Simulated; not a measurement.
Start from Sr in the fcc (Cu type) structure (space group Fm-3m, No. 225).

```
Sr
1.0
    0.00000     3.01470     3.01470
    3.01470     0.00000     3.01470
    3.01470     3.01470     0.00000
Sr
1
Direct
  0.00000   0.00000   0.00000
```

Cartesian axes are those of the cell as printed.

All numbers come from PBE, no SOC.

For the base:

* **Shortest interatomic distance**: 4.263 Å

Perturbation: a free-standing slab of 5 layers (5 atoms, 1 a layer) is cut normal to [111], with 15 Å of vacuum and the in-plane cell held at bulk.

Problem. Estimate the effect on the change of the spacing d23 from its bulk value of 3.481 Å.

Solution. The change of the spacing d23 from its bulk value of 3.481 Å amounts to -0.4 %.

Problem. Estimate the effect on the excess energy per area of both faces.

Solution. The excess energy per area of both faces (slab less bulk energy over the cell's area: twice a surface energy) amounts to 0.70 J/m² (uncertain by up to 0.05 J/m²).

Problem. Predict the new change of the spacing d12 from its bulk value of 3.481 Å.

Solution. The change of the spacing d12 from its bulk value of 3.481 Å is -2.6 %.

Problem. What does the calculation give for the shortest interatomic distance after the change?

Solution. The shortest interatomic distance shrinks by 0.0729 Å (4.263 Å → 4.191 Å).

The excess energy carries the mismatch between the slab's and the bulk's meshes. No phonon test of stability was made.
